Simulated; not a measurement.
Base system: WS2 in the 2H-MoS2 type structure (space group P6_3/mmc, No. 194; layered, stacked along the Cartesian z axis).

```
WS2
1.0
    3.17029     0.00000     0.00000
   -1.58515     2.74556     0.00000
    0.00000     0.00000    12.49303
W S
2 4
Cartesian
  0.00000   1.83037   3.12326
  1.58515   0.91519   9.36977
  0.00000   1.83037   7.80682
  1.58515   0.91519   1.56031
  1.58515   0.91519   4.68620
  0.00000   1.83037  10.93272
```

Cartesian axes are those of the cell as printed.

Level of theory: r2SCAN+rVV10, without spin-orbit coupling, earlier PAW set.

Before the change:

The valence-band top at Γ is 0.00, -1.17, -1.71 eV. The shortest interatomic distance is 2.407 Å. The smallest direct gap is 1.90 eV and the hole mass is 0.62, 0.62, 0.74 mₑ (at Γ).

One thing is altered: tensor shear ε_xz = −0.29 % (engineering shear γ = -0.0058); the atoms relax in the strained cell.

Task: What does the calculation give for the stress, valence-band top at Γ, shortest interatomic distance, smallest direct gap and hole mass after the change?

Result: The stress (xx, yy, zz, yz, xz, xy; compression positive) comes out as (0.00, 0.00, 0.00, 0.00, 0.09, 0.00) GPa; the valence-band top at Γ (three highest levels, from the VBM) remains 0.00, -1.17, -1.71 eV; the shortest interatomic distance remains 2.407 Å; the smallest direct gap remains 1.90 eV; the hole mass (principal values) is still 0.62, 0.62, 0.74 mₑ (at Γ).

With W present, leaving out spin-orbit coupling can change the band edges. Masses are band curvatures over ±0.01 Å⁻¹ around the edge. Stability against distortions was not tested.
